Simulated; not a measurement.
**Band gap of BN (R3m, No. 160, 2 atoms in the cell; start mp-13150; a measured phase of this formula has another space group) at several levels of theory**

No measured value is used here.

Unless a cell is named, each level is at its own relaxed cell (LDA 8.66, r²SCAN+rVV10 8.80 Å³/atom).

Put these levels in order of the band gap that they give for BN (R3m, No. 160, 2 atoms in the cell; start mp-13150; a measured phase of this formula has another space group), smallest first: LDA, PBE0, dielectric-dependent PBEsol hybrid, r²SCAN+rVV10.

LDA (3.96 eV), r²SCAN+rVV10 (4.61 eV), dielectric-dependent PBEsol hybrid (5.99 eV), PBE0 (6.17 eV)

Computed values are for a static lattice.  Values are at the PBE-D3(BJ) cell; LDA at the level's own equilibrium cell; r²SCAN+rVV10 at the level's own relaxed cell. Cutoffs and k meshes differ between the levels. The program's density-functional and Hartree–Fock values are scalar-relativistic unless marked +SOC, with PAW data made under PBE.

A start named mp-… is a Materials Project structure, which need not be a measured phase.
